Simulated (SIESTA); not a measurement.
Checking a run of SIESTA on I (Cmce, 4 atoms in the cell). The aim is a self-consistent single point with DFT, GGA revPBE, numerical atomic orbitals DZP, PseudoDojo PBE standard norm-conserving potentials (rewritten from UPF to PSML).

Cell that was meant: a = 4.3531 Å, b = 4.3531 Å, c = 9.7900 Å, α = 90.00°, β = 90.00°, γ = 113.24°.

Part of the input:

```
# files in the folder: I.psml (PseudoDojo PBE standard)
SystemName  I5
SystemLabel i

NumberOfAtoms                5
NumberOfSpecies              1
%block ChemicalSpeciesLabel
  1 53 I
[...]
     5.919869442    0.000000000    7.085660385  1
     3.131918695   -0.000000000   11.414758375  1
     1.393975373   -0.000000000    2.164548995  1
     5.996850374   -0.045576840    7.055264197  1
%endblock AtomicCoordinatesAndAtomicSpecies

XC.functional                GGA
```

The program printed (abridged):

```
reinit: Reading from file input.fdf

reinit: System Name: I5
reinit: System Label: i

   [... lines left out ...]
siesta: WARNING: Atoms   362   365 too close: rij =    0.049999 Ang
siesta: WARNING: Atoms   367   370 too close: rij =    0.049999 Ang
siesta: WARNING: Atoms   372   375 too close: rij =    0.049999 Ang
new_DM -- step:     1
Initializing Density Matrix...

Attempting to read DM from file... Failed...
DM filled with atomic data:

InitMesh: MESH = 48 x 48 x 120 = 276480
InitMesh: Mesh cutoff (required, used) =   350.000   398.012 Ry

stepf: Methfessel-Paxton step function
       Using Hermite-Gauss polynomials of order  0
        iscf     Eharris(eV)        E_KS(eV)     FreeEng(eV)     dDmax    Ef(eV) dHmax(eV)
   scf:    1    11960.419802    11784.392546    11784.382780 40.781747 -0.737513 23.476229
   scf:    2    11753.592775    11766.192113    11766.183350 14.241256 -1.968010 12.633186
   scf:    3    11788.197737    11766.678508    11766.669479 38.366639 -3.087564  9.614936
   scf:    4    11758.695586    11760.422229    11760.412119 19.051548 -2.766826  2.010561
   scf:    5    11760.617057    11760.142979    11760.131144  4.760756 -2.927756  2.817893
   [... 16 lines left out ...]
   scf:   22    11759.842478    11759.842478    11759.830284  0.000014 -3.245277  0.000006
   scf:   23    11759.842478    11759.842478    11759.830284  0.000054 -3.245277  0.000002
   scf:   24    11759.842478    11759.842478    11759.830284  0.000047 -3.245276  0.000001
   scf:   25    11759.842478    11759.842478    11759.830284  0.000001 -3.245276  0.000000
SCF Convergence by DM+H criterion
max |DM_out - DM_in|         :     0.0000013418
max |H_out - H_in|      (eV) :     0.0000004299
SCF cycle converged after 25 iterations

Using DM_out to compute the final energy and forces

siesta: E_KS(eV) =            11759.8425

siesta: E_KS - E_eggbox =     11759.8425

siesta: Atomic forces (eV/Ang):
     1   -1.537383   -0.000812   -1.943043
     2************************90736.390896
     3   -2.228649   -0.010284    2.764556
     4    1.182854    0.044989    3.269802
     5************************************
   Tot   -0.004412   -0.001381    0.004594
   Max************
   Res************    sqrt( Sum f_i^2 / 3N )
   Max************    constrained

   [... lines left out ...]
siesta: FreeEng =     11759.830284
   [... lines left out ...]
siesta:    32.516489  -19.220461  -12.838473
siesta:    21.703566  -12.838473   -8.623922

siesta: Cell volume =        170.460053 Ang**3

siesta: Pressure (static):
siesta:                Solid            Molecule  Units
siesta:           0.30044531          0.00034705  Ry/Bohr**3
siesta:          27.58561718          0.03186499  eV/Ang**3
siesta:       44197.03128552         51.05333766  kBar
```

Can these results be used? Check the input.

The run is not sound. The fault is one atom entered twice. Two nuclei at or near one point give a huge ion-ion repulsion and overlapping cores, and the electron count is too high as well. To fix it, remove the duplicate atom. The run converged in 25 iterations without an error; against the sound input the free energy goes up by 2700 eV/atom, the pressure goes from 1.91 to 4420 GPa, the largest force goes from 0.938 to 282100 eV/Å and no clean gap remains on the mesh (levels overlap or are partly filled), against 1.10 eV before. The full log also holds: “siesta: WARNING: Atoms     2     5 too close: rij =    0.049999 Ang” and “siesta: WARNING: Atoms     7    10 too close: rij =    0.049999 Ang”.

An input that runs soundly differs in these lines (not the only fix; some lines may just follow from the change or write a value another way):
```diff
-SystemName  I5
+SystemName  I
-NumberOfAtoms                5
+NumberOfAtoms                4
-     5.996850374   -0.045576840    7.055264197  1
```

With that input, the run converged in 10 iterations: free energy E − TS -1407.6436 eV; top of the valence band (on the code's own zero) -5.07 eV; gap on the k-point mesh 1.10 eV; pressure 1.91 GPa; largest force (vector length) 0.938 eV/Å (DFT, GGA revPBE, numerical atomic orbitals DZP, PseudoDojo PBE standard norm-conserving potentials (rewritten from UPF to PSML)).

On the sound input: the starting cell has typed, rounded lattice constants, without a prior relaxation at this level. Spin-orbit coupling is off. Values carry the incompleteness of an atom-centred basis.
